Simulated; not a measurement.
Terminations of the (110) surface of germanium, measured from the surface 'H on every dangling bond'. Atoms come from or go to: B: alpha boron, Br: ½ Br2(g), C: graphite, Cl: ½ Cl2(g), Ga: alpha gallium, Ge: germanium, H: ½ H2(g), P: black phosphorus, Si: silicon. ΔE is the energy of forming the row's surface from that one (negative: more stable at these reservoirs); the vacuum level's shift is aligned on the shared bottom. No zero-point or thermal terms. These are constructed structures in small cells; real faces may alloy, dewet or reconstruct in larger ones, and not all known structures of the face are among them. Slabs of about 15 Å, Fermi-Dirac smearing of 0.025 eV. Bottom of the slabs: built like the top, H on every dangling bond, free. Relaxed from the named starts with such symmetry as they have, on meshes of like density; energies extrapolated to zero smearing; spin only where a row says so; no spin-orbit coupling, no U. Brackets mark spin-polarised runs, whose order is one that fits the cell. Where a second, spin-polarised start was run, the lower counts. A dash marks a value that is undefined for that row (no clear gap, or no work function of a gapped slab) or was not read reliably on its mesh.

All values below come from PBE (plane waves to 420 eV, PAW).

```
surface                                                                                              atoms added per 1x1  ΔE per 1x1 (eV)  shift of the vacuum level (eV)  work function (eV)
---------------------------------------------------------------------------------------------  -------------------------  ---------------  ------------------------------  ------------------
Si on one of 2 atoms under the surface, no caps (like top atoms buckled by 0.8 Å)                     -1 Ge, -2 H, +1 Si             0.99                            0.24                4.57
C on one of 2 surface atoms, Cl on every dangling bond (1 C–Ge bonds formed)                    +1 C, +2 Cl, -1 Ge, -2 H            -0.01                            1.45                   –
P on one of 2 surface atoms, no caps [spin, 0.7 μB a cell]                                             -1 Ge, -2 H, +1 P                ?                            0.56                4.92
P on one of 2 atoms under the surface, H on every dangling bond [spin start, no net moment]                  -1 Ge, +1 P             0.64                           -0.46                   –
B on one of 2 surface atoms (three bonds, no cap there), Cl on every dangling bond elsewhere    +1 B, +1 Cl, -1 Ge, -2 H             0.31                            1.65                5.90
Br on every dangling bond                                                                                    +2 Br, -2 H            -1.75                            1.30                   –
Si on all surface atoms, Cl on every dangling bond                                             +2 Cl, -2 Ge, -2 H, +2 Si                ?                            1.13                   –
C on one of 2 surface atoms, H on every dangling bond (1 C–Ge bonds formed)                                  +1 C, -1 Ge             1.50                           -0.21                   –
Si on the surface atoms and those under them, H on every dangling bond                                      -4 Ge, +4 Si            -0.11                            0.01                   –
Si on one of 2 atoms under the surface, H on every dangling bond                                            -1 Ge, +1 Si                ?                            0.01                   –
Si on all atoms bonded under the surface atoms, Cl on every dangling bond                      +2 Cl, -2 Ge, -2 H, +2 Si                ?                            1.82                   –
Ga on one of 2 atoms of the third shell, H on every dangling bond [spin start, no net moment]               +1 Ga, -1 Ge             0.36                            0.34                5.03
```

Complete the blanks.


- P on one of 2 surface atoms, no caps [spin, 0.7 μB a cell], ΔE per 1x1 (eV): 0.70
- Si on all surface atoms, Cl on every dangling bond, ΔE per 1x1 (eV): -3.14
- Si on one of 2 atoms under the surface, H on every dangling bond, ΔE per 1x1 (eV): 0.06
- Si on all atoms bonded under the surface atoms, Cl on every dangling bond, ΔE per 1x1 (eV): -2.41
